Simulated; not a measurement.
The parent structure is BP in the zinc blende structure (space group F-43m, No. 216; a = 4.520 Å).

Modification: every P is replaced by Bi; the structure is relaxed again.

Levels (PAW, earlier PAW set): PBEsol (420 eV, without spin-orbit coupling); r2SCAN (500 eV, without spin-orbit coupling); HSE06 (420 eV, scalar-relativistic without spin-orbit coupling); PBEsol+SOC (420 eV, spin-orbit coupling included); HSE06+SOC (420 eV, spin-orbit coupling included).

At the geometry relaxed with PBEsol, these levels gave the following band gaps, in shuffled order: (a) 0.52 eV, (b) 0.75 eV, (c) 1.00 eV, (d) 0.24 eV, (e) 0.43 eV.

Task: Match each gap to its level.

Result: (a) r2SCAN; (b) HSE06+SOC; (c) HSE06; (d) PBEsol+SOC; (e) PBEsol.

Single points use the geometry relaxed with PBEsol. Differences between runs with and without spin-orbit coupling are approximate. With Bi present, leaving out spin-orbit coupling can change the band edges. Whether these cells are dynamically stable was not tested. As relaxed here, BiB is a hypothetical phase, not in the database extracts checked. The zero or small gap of BiB can change with the level of theory.
